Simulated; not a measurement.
We look at the reaction energy. Reaction: 1/32 In16Ga16Sb17As15 (P1) → 1/2 GaSb (zinc blende) + 15/32 InAs (zinc blende) + 1/32 InSb (zinc blende). A negative value means that the right-hand side lies lower.

GaSb (zinc blende, F-43m), 2 atoms in the cell, k-point mesh 10×10×10 on the run's own vectors.
```
GaSb
1.0
    0.00000     3.10713     3.10713
    3.10713     0.00000     3.10713
    3.10713     3.10713     0.00000
Ga Sb
1 1
Direct
  0.00000   0.00000   0.00000
  0.25000   0.25000   0.25000
```

InAs (zinc blende, F-43m), 2 atoms in the cell, k-point mesh 10×10×10 on the run's own vectors.
```
InAs
1.0
    0.00000     3.09327     3.09327
    3.09327     0.00000     3.09327
    3.09327     3.09327     0.00000
In As
1 1
Cartesian
  0.00000   0.00000   0.00000
  1.54663   1.54663   1.54663
```

InSb (zinc blende, F-43m), 2 atoms in the cell, k-point mesh 10×10×10 on the run's own vectors.
```
InSb
1.0
    0.00000     3.31748     3.31748
    3.31748     0.00000     3.31748
    3.31748     3.31748     0.00000
In Sb
1 1
Direct
  0.00000   0.00000   0.00000
  0.25000   0.25000   0.25000
```

In16Ga16Sb17As15 (P1), 64 atoms in the cell, strained: lattice held at the given values; this is a structure built by hand that this text hasn't matched to a measured one, k-point mesh 2×2×2 on the run's own vectors.
```
CELL_PARAMETERS angstrom
     12.19200     0.00000     0.00000
      0.00000    12.19200     0.00000
      0.00000     0.00000    12.19200
ATOMIC_POSITIONS crystal
  Ga 0.98950 0.99045 0.00521
  In 0.99344 0.24588 0.24953
  In 0.26125 0.98866 0.24163
  Ga 0.23785 0.25351 0.98724
  Sb 0.12524 0.11958 0.11266
  Sb 0.12323 0.37599 0.38108
  Sb 0.38445 0.11893 0.38244
  Sb 0.37231 0.36724 0.11448
  Ga 0.99957 0.00557 0.50678
  Ga 0.99768 0.25379 0.74552
  In 0.24299 0.99857 0.73853
  In 0.24928 0.24547 0.51584
  As 0.10773 0.12679 0.62802
  As 0.11990 0.36410 0.86701
  Sb 0.37193 0.12597 0.87705
  As 0.37740 0.38004 0.62581
  In 0.99573 0.50009 0.98336
  Ga 0.98591 0.76102 0.24145
  In 0.24988 0.50497 0.24723
  Ga 0.25959 0.75102 0.99931
  Sb 0.11915 0.63890 0.11938
  Sb 0.11200 0.87806 0.37368
  Sb 0.39065 0.63106 0.37129
  As 0.38317 0.85910 0.11949
  In 0.98313 0.49800 0.51064
  Ga 0.98806 0.74455 0.76088
  In 0.25630 0.49467 0.76268
  In 0.25731 0.76003 0.50555
  Sb 0.12114 0.62906 0.63732
  Sb 0.11868 0.86805 0.88080
  As 0.37285 0.63524 0.87824
  As 0.38926 0.88395 0.62487
  In 0.50947 0.99236 0.00447
  In 0.51762 0.24943 0.25005
  Ga 0.75284 0.99583 0.24120
  Ga 0.74437 0.24322 0.00462
  As 0.63859 0.11891 0.12535
  As 0.64050 0.37494 0.37698
  Sb 0.86299 0.11823 0.38455
  Sb 0.85896 0.38047 0.12409
  Ga 0.50827 0.99918 0.50835
  In 0.50387 0.25056 0.73992
  In 0.73987 0.00102 0.75095
  Ga 0.74648 0.25586 0.50715
  As 0.62680 0.12615 0.61346
  Sb 0.63721 0.38000 0.87343
  Sb 0.87895 0.12898 0.88032
  As 0.86485 0.36742 0.63533
  In 0.50361 0.51636 0.00103
  Ga 0.50791 0.75068 0.23703
  Ga 0.73404 0.50474 0.25005
  Ga 0.75390 0.74915 0.00135
  As 0.63390 0.63465 0.12757
  Sb 0.62502 0.87537 0.37212
  Sb 0.86453 0.63020 0.36631
  As 0.86813 0.87487 0.12103
  In 0.51585 0.49532 0.50526
  In 0.50712 0.74958 0.75018
  Ga 0.75985 0.50588 0.74583
  Ga 0.74329 0.74583 0.50226
  As 0.63986 0.62318 0.62907
  As 0.63395 0.86486 0.88271
  As 0.86398 0.62986 0.87030
  Sb 0.87686 0.86860 0.62269
```

All numbers come from an electronic-structure code, plane waves with PAW, the program's default PAW set, cutoff 420 eV, 500 eV for r2SCAN. The structures are at rest with PBE, within the held lattices; other levels are single points on them. Neutral cells; Fermi-Dirac smearing of at most 0.05 eV in the solids, energies taken to zero width. The lattices are those relaxed with PBE or held as stated, so at other levels the solids can be strained, which adds to the spread. Larger cells are relaxed from a start prepared with the learned potential CHGNet, on a coarser mesh till forces fall under 0.03 eV/Å, which some starts already meet. A dispersion term (D3(BJ), or D4 for r2SCAN) was computed beside these levels and is taken off wherever the name lacks it. The PAW files were made for PBE and serve at the other functionals too. Space groups of crystals are read within 0.01 Å. Static lattices, no vibrational contributions. The structures are the rest points that the relaxations reached, not proven lowest. Spin-orbit coupling is left out.

Q: What value does PBE give?

A: -0.07 eV, for 1/32 In16Ga16Sb17As15 (P1) → 1/2 GaSb (zinc blende) + 15/32 InAs (zinc blende) + 1/32 InSb (zinc blende).

Q: What do the other levels give, and how wide is the spread?

A: 
```
Level   value (eV)  less PBE
------  ----------  --------
r2SCAN       -0.04      0.03
```

Both levels put the separate compounds lower, but the 0.03 eV between them is large beside the values themselves. The strain of the alloy's held lattice is part of both values, so neither is a pure mixing energy.
